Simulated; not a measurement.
Consider Cu₃N (space group Pm-3m, No. 221; a = 3.827 Å). Axes: x, y, z lie along the cube axes.

The values are results of PBE (PAW, no SOC), not measurements.

Before the change:

The band gap comes out as 0.22 eV.

Modification: the cell is stretched by 3.00 % along z with no lateral relaxation, atoms relaxed at fixed cell.

Question: Estimate the effect on the stress, band gap and electron mass.

Answer: The stress (xx, yy, zz, yz, xz, xy; compression positive) is (-1.50, -1.50, -6.10, 0.00, 0.00, 0.00) GPa; the band gap goes up by 0.084 eV to 0.31 eV; the electron mass comes out as 2.2 mₑ along x, 0.16 mₑ across (at k = (0, ½, ½), an M point of the cubic cell and R of the stretched tetragonal one; the equivalent valley at (½, 0, ½) has its heavy axis along y).

The cells carry an imposed strain or load. Masses are band curvatures over ±0.01 Å⁻¹ around the edge. No phonon test of stability was made. The final runs are not spin-polarised. A zero or small gap of Cu3N can be the functional's error rather than a property of the material.
